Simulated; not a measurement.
A structure of (SrTiO3)2/(KTaO3)6 cubic perovskite (001) superlattice on SrTiO3 (untilted, as the cell's symmetry holds it, where a distortion can lie lower) off equilibrium:

```
CELL_PARAMETERS angstrom
      3.93647     0.00000     0.00000
      0.00000     3.93647     0.00000
      0.00000     0.00000    32.40897
ATOMIC_POSITIONS crystal
  Sr 0.00000 0.00000 0.00000
  O  0.50000 0.50000 0.00000
  Ti 0.50000 0.50000 0.06073
  O  0.50000 0.00000 0.06073
  O  0.00000 0.50000 0.06073
  Sr 0.00000 0.00000 0.12146
  O  0.50000 0.50000 0.12146
  Ti 0.50000 0.50000 0.18219
  O  0.50000 0.00000 0.18219
  O  0.00000 0.50000 0.18219
  K  0.00000 0.00000 0.24410
  O  0.50000 0.50000 0.24410
  Ta 0.50000 0.50000 0.30719
  O  0.50000 0.00000 0.30719
  O  0.00000 0.50000 0.30719
  K  0.00000 0.00000 0.37028
  O  0.50000 0.50000 0.37028
  Ta 0.50000 0.50000 0.43337
  O  0.50000 0.00000 0.43337
  O  0.00000 0.50000 0.43337
  K  0.00000 0.00000 0.49646
  O  0.50000 0.50000 0.49646
  Ta 0.50000 0.50000 0.55955
  O  0.50000 0.00000 0.55955
  O  0.00000 0.50000 0.55955
  K  0.00000 0.00000 0.62264
  O  0.50000 0.50000 0.62264
  Ta 0.50000 0.50000 0.68573
  O  0.50000 0.00000 0.68573
  O  0.00000 0.50000 0.68573
  K  0.00000 0.00000 0.74882
  O  0.50000 0.50000 0.74882
  Ta 0.50000 0.50000 0.81191
  O  0.50000 0.00000 0.81191
  O  0.00000 0.50000 0.81191
  K  0.00000 0.00000 0.87500
  O  0.50000 0.50000 0.87500
  Ta 0.50000 0.50000 0.93809
  O  0.50000 0.00000 0.93809
  O  0.00000 0.50000 0.93809
```

All values below come from PBE (plane waves to 420 eV, PAW). Scalar-relativistic, without spin–orbit coupling; the runs are not spin-polarised. Its k-point mesh 9×9×1, Fermi–Dirac width 0.05 eV.

Question: What forces act on the atoms (eV/Å, in the order given), and what is the pressure?

Answer: 
| atom | Fx | Fy | Fz |
|---|---|---|---|
| Sr1 | 0.000 | 0.000 | 1.167 |
| O2 | 0.000 | 0.000 | -1.804 |
| Ti3 | 0.000 | 0.000 | 3.247 |
| O4 | 0.000 | 0.000 | -0.921 |
| O5 | 0.000 | 0.000 | -0.921 |
| Sr6 | 0.000 | 0.000 | 1.264 |
| O7 | 0.000 | 0.000 | -2.262 |
| Ti8 | 0.000 | 0.000 | 2.836 |
| O9 | 0.000 | 0.000 | -1.125 |
| O10 | 0.000 | 0.000 | -1.125 |
| K11 | 0.000 | 0.000 | -0.192 |
| O12 | 0.000 | 0.000 | 0.655 |
| Ta13 | 0.000 | 0.000 | -1.346 |
| O14 | 0.000 | 0.000 | 0.246 |
| O15 | 0.000 | 0.000 | 0.246 |
| K16 | 0.000 | 0.000 | -0.148 |
| O17 | 0.000 | 0.000 | 0.846 |
| Ta18 | 0.000 | 0.000 | -1.070 |
| O19 | 0.000 | 0.000 | 0.210 |
| O20 | 0.000 | 0.000 | 0.210 |
| K21 | 0.000 | 0.000 | -0.143 |
| O22 | 0.000 | 0.000 | 0.791 |
| Ta23 | 0.000 | 0.000 | -1.066 |
| O24 | 0.000 | 0.000 | 0.210 |
| O25 | 0.000 | 0.000 | 0.210 |
| K26 | 0.000 | 0.000 | -0.144 |
| O27 | 0.000 | 0.000 | 0.790 |
| Ta28 | 0.000 | 0.000 | -1.076 |
| O29 | 0.000 | 0.000 | 0.213 |
| O30 | 0.000 | 0.000 | 0.213 |
| K31 | 0.000 | 0.000 | -0.152 |
| O32 | 0.000 | 0.000 | 0.796 |
| Ta33 | 0.000 | 0.000 | -1.167 |
| O34 | 0.000 | 0.000 | 0.245 |
| O35 | 0.000 | 0.000 | 0.245 |
| K36 | 0.000 | 0.000 | -0.273 |
| O37 | 0.000 | 0.000 | 0.738 |
| Ta38 | 0.000 | 0.000 | -1.653 |
| O39 | 0.000 | 0.000 | 0.606 |
| O40 | 0.000 | 0.000 | 0.606 |

Pressure: 5.11 GPa.
